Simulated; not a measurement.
## How the lattice parameter a of CsCl-type AlIr (cell taken from a computed entry) moves with the method

No measured value is used here.

| level (code) | value (Å) |
|---|---|
| LDA | … |
| PBE | 3.015 |
| PBEsol | 2.989 |
| PBE-D3(BJ) | 2.985 |
| r²SCAN | … |
| r²SCAN+rVV10 | 2.986 |

### Question
Complete the blanks.

### Answer

- LDA, value (Å): 2.969
- r²SCAN, value (Å): 2.993

Density-functional levels without +SOC have no spin–orbit coupling. LDA, PBE, PBEsol, PBE-D3(BJ), r²SCAN, r²SCAN+rVV10: the relaxation could not lower the start's symmetry, so the cell can be a saddle point above a distorted one. Cutoffs differ between the levels. The program's density-functional and Hartree–Fock values are scalar-relativistic unless marked +SOC, with PAW data made under PBE.
